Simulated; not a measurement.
Some atoms of an NVE trajectory of W (bcc), cell W54, started from the crystal, held near 7 GPa [in the run: it stayed crystalline; mean temperature 310 K (target 300 K); density 19.26 g/cm³; mean pressure 7.5 GPa against a target of 7]; time step 4.0 fs, velocity Verlet. The numbers are results of PBE (plane waves, PAW), not measurements. On the run's last frame a denser k-mesh moved the forces by 0.091 eV/Å rms, the static pressure by -0.33 GPa and the free energy by 3 meV/atom, which is about how far such values are converged.

```
atom  mass (u)                 x y z (Å)                      v (Å/fs)                F (eV/Å)
----  --------  ------------------------  ----------------------------  ----------------------
W22    183.840   4.64629 1.52002 4.79404    0.000660 0.000696 0.000901   0.6941 0.0552 -0.4423
W25    183.840  3.12396 3.12576 -0.00990  -0.002091 -0.002377 0.001654  -0.1698 -0.1090 0.6091
W46    183.840   7.77191 4.64613 4.76138  -0.000303 0.000651 -0.000341   0.8532 0.9842 -0.0740
W54    183.840   7.90328 7.86885 7.92445   -0.001172 0.000597 0.001168  -0.4341 -0.7446 0.1868
```

Q: Give their positions one step later.

A: x' = x + vΔt + FΔt²/(2m), with 1 eV/(Å·u) = 0.0096485 Å/fs².
```json
[
 {"atom": "W22", "x' y' z' (Å)": "4.64922 1.52282 4.79746"},
 {"atom": "W25", "x' y' z' (Å)": "3.11552 3.11621 -0.00303"},
 {"atom": "W46", "x' y' z' (Å)": "7.77106 4.64914 4.75998"},
 {"atom": "W54", "x' y' z' (Å)": "7.89841 7.87092 7.92920"}
]
```
